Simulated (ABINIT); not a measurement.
## A self-consistent single point of NaF (Fm-3m, 2 atoms in the cell) with ABINIT

Method of the run: PBE, norm-conserving pseudopotentials (PseudoDojo nc-sr-05 PBE standard) (plane waves; ABINIT).

This input was run:

```
# NaF, PseudoDojo nc-sr-05 PBE standard
pp_dirpath "./"
pseudos "Na.upf, F.upf"
acell 3.2739043969 3.2739043969 3.2739043969 Angstrom
rprim
        -0.0000000000    0.7071067812    0.7071067812
         0.7071067812   -0.0000000000    0.7071067812
         0.7071067812    0.7071067812   -0.0000000000
natom 2
ntypat 2
znucl 11 9
typat 1 2
xred
         0.0000000000    0.0000000000    0.0000000000
         0.5000000000    0.5000000000    0.5000000000
ecut 44
occopt 3
tsmear 0.00183747
nband 13
kptopt 1
ngkpt 6 6 6
nshiftk 1
shiftk 0 0 0
nstep 80
tolvrs 1.0e-12
prtwf 0
prtden 0
enunit 2
```

The program printed (abridged):

```
 Symmetries : space group Fm -3 m (#225); Bravais cF (face-center cubic)

 -outvars: echo values of preprocessed input variables --------
            acell      6.1867826954E+00  6.1867826954E+00  6.1867826954E+00 Bohr
             ecut      4.40000000E+01 Hartree
           enunit           2
              ixc     -101130
         kptrlatt        6    0    0      0    6    0      0    0    6
          kptrlen      3.71206962E+01
            natom           2
            nband          13
            ngfft          40      40      40
             nkpt          16
            nstep          80
             nsym          48
           ntypat           2
           occopt           3
            rprim     -0.0000000000E+00  7.0710678120E-01  7.0710678120E-01
                       7.0710678120E-01 -0.0000000000E+00  7.0710678120E-01
                       7.0710678120E-01  7.0710678120E-01 -0.0000000000E+00
          spgroup         225
           tolvrs      1.00000000E-12
           tsmear      1.83747000E-03 Hartree
            typat      1  2
             xred      0.0000000000E+00  0.0000000000E+00  0.0000000000E+00
                       5.0000000000E-01  5.0000000000E-01  5.0000000000E-01
            znucl       11.00000    9.00000

== DATASET  1 ==================================================================

 Real(R)+Recip(G) space primitive vectors, cartesian coordinates (Bohr,Bohr^-1):
 R(1)=  0.0000000  4.3747160  4.3747160  G(1)= -0.1142931  0.1142931  0.1142931
 R(2)=  4.3747160  0.0000000  4.3747160  G(2)=  0.1142931 -0.1142931  0.1142931
 R(3)=  4.3747160  4.3747160  0.0000000  G(3)=  0.1142931  0.1142931 -0.1142931
 Unit cell volume ucvol=  1.6744785E+02 bohr^3
 Angles (23,13,12)=  6.00000000E+01  6.00000000E+01  6.00000000E+01 degrees

 getcut: wavevector=  0.0000  0.0000  0.0000  ngfft=  40  40  40
         ecut(hartree)=     44.000   => boxcut(ratio)=   2.16523

12 -101130 1 -1 1992                          pspcod,pspxc,lmax,lloc,mmax
     nproj     2     2     0

12 -101130 2 -1 832                           pspcod,pspxc,lmax,lloc,mmax
     nproj     2     2     1

   2.27787081E+02                                ecore*ucvol(ha*bohr**3)

_setup2: Arith. and geom. avg. npw (full set) are    2334.032    2334.012

--- !BeginCycle
solver: {iscf: 7, nstep: 80, nline: 4, wfoptalg: 0, }
tolerances: {tolvrs: 1.00E-12, }
...

     iter   Etot(hartree)      deltaE(h)  residm     vres2
 ETOT  1  -70.400246158893    -7.040E+01 8.533E-02 3.919E+02
 ETOT  2  -70.417651991327    -1.741E-02 9.894E-04 3.180E+02
 ETOT  3  -70.481279715309    -6.363E-02 2.792E-03 1.333E+01
 ETOT  4  -70.483367626520    -2.088E-03 1.552E-04 4.427E-02
 ETOT  5  -70.483368570180    -9.437E-07 3.335E-06 7.081E-03
 ETOT  6  -70.483369670437    -1.100E-06 2.016E-06 6.175E-04
 ETOT  7  -70.483369735578    -6.514E-08 1.055E-07 4.103E-05
 ETOT  8  -70.483369740220    -4.642E-09 6.371E-08 1.482E-07
 ETOT  9  -70.483369740230    -9.820E-12 3.666E-09 1.819E-09
 ETOT 10  -70.483369740232    -1.876E-12 2.276E-09 3.427E-11
 ETOT 11  -70.483369740230     2.018E-12 1.306E-10 1.179E-13

 At SCF step   11       vres2   =  1.18E-13 < tolvrs=  1.00E-12 =>converged.

 Cartesian components of stress tensor (hartree/bohr^3)
  sigma(1 1)= -7.48516484E-05  sigma(3 2)=  0.00000000E+00
  sigma(2 2)= -7.48516484E-05  sigma(3 1)=  0.00000000E+00
  sigma(3 3)= -7.48516484E-05  sigma(2 1)=  0.00000000E+00

 ----iterations are completed or convergence reached----

 reduced coordinates (array xred) for    2 atoms
       0.000000000000      0.000000000000      0.000000000000
       0.500000000000      0.500000000000      0.500000000000
 cartesian forces (eV/Angstrom) at end:
    1     -0.00000000000000    -0.00000000000000    -0.00000000000000
    2     -0.00000000000000    -0.00000000000000    -0.00000000000000
 frms,max,avg= 0.0000000E+00 0.0000000E+00   0.000E+00  0.000E+00  0.000E+00 e/A
 length scales=  6.186782695391  6.186782695391  6.186782695391 bohr
              =  3.273904396900  3.273904396900  3.273904396900 angstroms
 Fermi (or HOMO) energy (hartree) =   0.01882   Average Vxc (hartree)=  -0.33518
 Eigenvalues (hartree) for nkpt=  16  k points:
 kpt#   1, nband= 13, wtk=  0.00463, kpt=  0.0000  0.0000  0.0000 (reduced coord)
  -1.78002   -0.75201   -0.74685   -0.74685   -0.74685   -0.05007   -0.05007   -0.05007
   0.18343    0.65214    0.65214    0.65214    0.75529
      occupation numbers for kpt#   1
   2.00000    2.00000    2.00000    2.00000    2.00000    2.00000    2.00000    2.00000
   0.00000    0.00000    0.00000    0.00000    0.00000
 prteigrs : prtvol=0 or 1, do not print more k-points.

 Fermi (or HOMO) energy (eV) =   0.51202   Average Vxc (eV)=  -9.12066
 Eigenvalues (   eV  ) for nkpt=  16  k points:
 kpt#   1, nband= 13, wtk=  0.00463, kpt=  0.0000  0.0000  0.0000 (reduced coord)
 -48.43675  -20.46310  -20.32274  -20.32274  -20.32274   -1.36244   -1.36244   -1.36244
   4.99135   17.74577   17.74577   17.74577   20.55260
 prteigrs : prtvol=0 or 1, do not print more k-points.

--- !EnergyTerms
comment             : Components of total free energy in Hartree
kinetic             :  4.41493908730418E+01
hartree             :  2.26926757606565E+01
xc                  : -1.24980372183923E+01
Ewald energy        : -4.19077726135510E+01
psp_core            :  1.36034636390731E+00
local_psp           : -6.68291860660283E+01
non_local_psp       : -1.74507868398640E+01
internal            : -7.04833697402298E+01
'-kT*entropy'       :  1.25439546998136E-15
total_energy        : -7.04833697402298E+01
total_energy_eV     : -1.91795002974770E+03
band_energy         : -9.97872354895813E+00
...

-Cartesian components of stress tensor (GPa)         [Pressure=  2.2022E+00 GPa]
- sigma(1 1)= -2.20221116E+00  sigma(3 2)=  0.00000000E+00
- sigma(2 2)= -2.20221116E+00  sigma(3 1)=  0.00000000E+00
- sigma(3 3)= -2.20221116E+00  sigma(2 1)=  0.00000000E+00

 Calculation completed.
```

The run converged in 11 iterations.

The starting cell has typed, rounded lattice constants, without a prior relaxation at this level.
